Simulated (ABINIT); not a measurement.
**A self-consistent single point of Ti3Al5 (Pmmm, 8 atoms in the cell) with ABINIT**

Method: PBEsol, norm-conserving pseudopotentials (PseudoDojo nc-sr-04 PBEsol standard) (plane waves; ABINIT).

The input file:

```
# Ti3Al5, PseudoDojo nc-sr-04 PBEsol standard
pp_dirpath "./"
pseudos "Ti.upf, Al.upf"
acell 3*1.0 Angstrom
rprim
         3.9115430000    0.0000000000    0.0000000000
         0.0000000000    4.0247780000    0.0000000000
         0.0000000000    0.0000000000    8.1051150000
natom 8
ntypat 2
znucl 22 13
typat 1 1 1 2 2 2 2 2
xred
         0.0000000000    0.5000000000    0.2650700000
         0.0000000000    0.5000000000    0.7349300000
         0.5000000000    0.5000000000    0.0000000000
         0.0000000000    0.0000000000    0.0000000000
         0.0000000000    0.0000000000    0.5000000000
         0.5000000000    0.5000000000    0.5000000000
         0.5000000000    0.0000000000    0.2422300000
         0.5000000000    0.0000000000    0.7577700000
ecut 1143 eV
ixc -116133
occopt 3
tsmear 0.00367493
nband 34
kptopt 1
ngkpt 6 6 3
nshiftk 1
shiftk 0 0 0
nstep 50
toldfe 1.0e-09
prtwf 0
prtden 0
```

The program printed (abridged):

```
 Symmetries : space group Pm m m (# 47); Bravais oP (primitive ortho.)

 -outvars: echo values of preprocessed input variables --------
            acell      1.8897261329E+00  1.8897261329E+00  1.8897261329E+00 Bohr
             ecut      4.20044789E+01 Hartree
              ixc     -116133
         kptrlatt        6    0    0      0    6    0      0    0    3
          kptrlen      4.43504702E+01
            natom           8
            nband          34
            ngfft          45      48      90
             nkpt          32
            nstep          50
             nsym           8
           ntypat           2
           occopt           3
            rprim      3.9115430000E+00  0.0000000000E+00  0.0000000000E+00
                       0.0000000000E+00  4.0247780000E+00  0.0000000000E+00
                       0.0000000000E+00  0.0000000000E+00  8.1051150000E+00
          spgroup          47
           toldfe      1.00000000E-09 Hartree
           tsmear      3.67493000E-03 Hartree
            typat      1  1  1  2  2  2  2  2
             xred      0.0000000000E+00  5.0000000000E-01  2.6507000000E-01
                       0.0000000000E+00  5.0000000000E-01  7.3493000000E-01
                       5.0000000000E-01  5.0000000000E-01  0.0000000000E+00
                       0.0000000000E+00  0.0000000000E+00  0.0000000000E+00
                       0.0000000000E+00  0.0000000000E+00  5.0000000000E-01
                       5.0000000000E-01  5.0000000000E-01  5.0000000000E-01
                       5.0000000000E-01  0.0000000000E+00  2.4223000000E-01
                       5.0000000000E-01  0.0000000000E+00  7.5777000000E-01
            znucl       22.00000   13.00000

== DATASET  1 ==================================================================

 Real(R)+Recip(G) space primitive vectors, cartesian coordinates (Bohr,Bohr^-1):
 R(1)=  7.3917450  0.0000000  0.0000000  G(1)=  0.1352861  0.0000000  0.0000000
 R(2)=  0.0000000  7.6057282  0.0000000  G(2)=  0.0000000  0.1314799  0.0000000
 R(3)=  0.0000000  0.0000000 15.3164476  G(3)=  0.0000000  0.0000000  0.0652893
 Unit cell volume ucvol=  8.6108461E+02 bohr^3
 Angles (23,13,12)=  9.00000000E+01  9.00000000E+01  9.00000000E+01 degrees

 getcut: wavevector=  0.0000  0.0000  0.0000  ngfft=  45  48  90
         ecut(hartree)=     42.004   => boxcut(ratio)=   2.01406

12 -116133 2 -1 1586                          pspcod,pspxc,lmax,lloc,mmax
     nproj     2     2     2

12 -116133 2 -1 1876                          pspcod,pspxc,lmax,lloc,mmax
     nproj     2     2     2

   2.43438645E+03                                ecore*ucvol(ha*bohr**3)

_setup2: Arith. and geom. avg. npw (full set) are   11196.583   11196.573

--- !BeginCycle
solver: {iscf: 7, nstep: 50, nline: 4, wfoptalg: 0, }
tolerances: {toldfe: 1.00E-09, }
...

     iter   Etot(hartree)      deltaE(h)  residm     vres2
 ETOT  1  -188.91014760459    -1.889E+02 1.893E-01 1.370E+03
 ETOT  2  -185.15736795095     3.753E+00 7.248E-02 2.587E+04
 ETOT  3  -188.31448809311    -3.157E+00 3.320E-02 1.923E+04
 ETOT  4  -189.47173499951    -1.157E+00 2.223E-02 1.794E+03
 ETOT  5  -189.61309905661    -1.414E-01 6.194E-03 9.634E+01
 ETOT  6  -189.62451516358    -1.142E-02 5.254E-03 2.333E+01
   [... 10 lines left out ...]
 ETOT 17  -189.62785183545    -6.577E-09 5.398E-04 1.188E-07
 ETOT 18  -189.62785183832    -2.875E-09 7.010E-04 3.387E-08
 ETOT 19  -189.62785183962    -1.296E-09 2.518E-04 1.571E-08
 ETOT 20  -189.62785184022    -5.972E-10 2.823E-04 6.484E-09
 ETOT 21  -189.62785184049    -2.743E-10 1.669E-04 4.313E-09

 At SCF step   21, etot is converged :
  for the second time, diff in etot=  2.743E-10 < toldfe=  1.000E-09

 Cartesian components of stress tensor (hartree/bohr^3)
  sigma(1 1)=  6.59173814E-05  sigma(3 2)=  0.00000000E+00
  sigma(2 2)=  8.08755883E-05  sigma(3 1)=  0.00000000E+00
  sigma(3 3)=  7.45696753E-05  sigma(2 1)=  0.00000000E+00

 ----iterations are completed or convergence reached----

 reduced coordinates (array xred) for    8 atoms
       0.000000000000      0.500000000000      0.265070000000
       0.000000000000      0.500000000000      0.734930000000
       0.500000000000      0.500000000000      0.000000000000
       0.000000000000      0.000000000000      0.000000000000
       0.000000000000      0.000000000000      0.500000000000
       0.500000000000      0.500000000000      0.500000000000
       0.500000000000      0.000000000000      0.242230000000
       0.500000000000      0.000000000000      0.757770000000
 cartesian forces (eV/Angstrom) at end:
    1     -0.00000000000000    -0.00000000000000    -0.04055599354792
    2     -0.00000000000000    -0.00000000000000     0.04055599354792
    3     -0.00000000000000    -0.00000000000000    -0.00000000000000
    4     -0.00000000000000    -0.00000000000000    -0.00000000000000
    5     -0.00000000000000    -0.00000000000000    -0.00000000000000
    6     -0.00000000000000    -0.00000000000000    -0.00000000000000
    7     -0.00000000000000    -0.00000000000000    -0.04215515637043
    8     -0.00000000000000    -0.00000000000000     0.04215515637043
 frms,max,avg= 1.6886498E-02 4.2155156E-02   0.000E+00  0.000E+00  0.000E+00 e/A
 length scales=  1.889726132886  1.889726132886  1.889726132886 bohr
              =  1.000000000000  1.000000000000  1.000000000000 angstroms
 Fermi (or HOMO) energy (hartree) =   0.32718   Average Vxc (hartree)=  -0.39779
 Eigenvalues (hartree) for nkpt=  32  k points:
 kpt#   1, nband= 34, wtk=  0.00926, kpt=  0.0000  0.0000  0.0000 (reduced coord)
  -1.74770   -1.74747   -1.74161   -0.88294   -0.88262   -0.88103   -0.88039   -0.87943
  -0.87859   -0.87791   -0.87101   -0.86930   -0.03656    0.05069    0.06109    0.21730
   0.24261    0.25369    0.26171    0.26730    0.28792    0.28978    0.30124    0.30523
   0.30711    0.31661    0.33154    0.35304    0.35550    0.35618    0.37174    0.37545
   0.38048    0.41635
      occupation numbers for kpt#   1
   2.00000    2.00000    2.00000    2.00000    2.00000    2.00000    2.00000    2.00000
   2.00000    2.00000    2.00000    2.00000    2.00000    2.00000    2.00000    2.00000
   2.00000    2.00000    2.00000    2.00000    1.99995    1.99992    1.99828    1.99493
   1.99155    1.89338    0.46844    0.00176    0.00090    0.00075    0.00001    0.00000
   0.00000    0.00000
 prteigrs : prtvol=0 or 1, do not print more k-points.

--- !EnergyTerms
comment             : Components of total free energy in Hartree
kinetic             :  7.50686877050309E+01
hartree             :  5.58622383350764E+01
xc                  : -3.14759832115285E+01
Ewald energy        : -1.19124606893553E+02
psp_core            :  2.82711642699339E+00
local_psp           : -1.76125650888660E+02
non_local_psp       :  3.34644330239441E+00
internal            : -1.89621755224246E+02
'-kT*entropy'       : -6.09661624547246E-03
total_energy        : -1.89627851840492E+02
total_energy_eV     : -5.16003626697883E+03
band_energy         : -2.06705531875833E+01
...

-Cartesian components of stress tensor (GPa)         [Pressure= -2.1709E+00 GPa]
- sigma(1 1)=  1.93935599E+00  sigma(3 2)=  0.00000000E+00
- sigma(2 2)=  2.37944156E+00  sigma(3 1)=  0.00000000E+00
- sigma(3 3)=  2.19391522E+00  sigma(2 1)=  0.00000000E+00

 Calculation completed.
```

The run converged in 21 iterations.

The starting cell comes from a database of computed structures (which also holds hypothetical and non-ambient phases and stackings), without a prior relaxation at this level. Its lattice was rescaled by a random factor within 2.5 % of one. Spin polarisation is off.

Cost on one core of a shared machine: roughly 10 min.
